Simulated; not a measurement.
Start from Be in the bcc (W type) structure (space group Im-3m, No. 229; a = 2.493 Å; a cell from a computed database, its experimental status unchecked).

Computed with PBEsol, no spin-orbit coupling.

One change was made to it. Results:

The band gap is still zero; the density goes up by 1.173 g/cm³, from 1.93 g/cm³ to 3.11 g/cm³; the shortest interatomic distance drops by 0.1305 Å (2.159 Å → 2.028 Å).

What was done to the base?
A) Be → Re
B) Be → C
C) Be → Mg

B, Be → C. For comparison, the density in the other runs: Be → Re gives 21.06 g/cm³; Be → Mg gives 1.79 g/cm³.

Whether these cells are dynamically stable was not tested. As relaxed here, C is a hypothetical phase, not in the database extracts checked. For Re and Mg in this form, whether it has been made was not checked. The final runs are not spin-polarised. This is not the structure that Be has at room temperature and ambient pressure. This is not the structure that Re has at room temperature and ambient pressure. This is not the structure that Mg has at room temperature and ambient pressure.
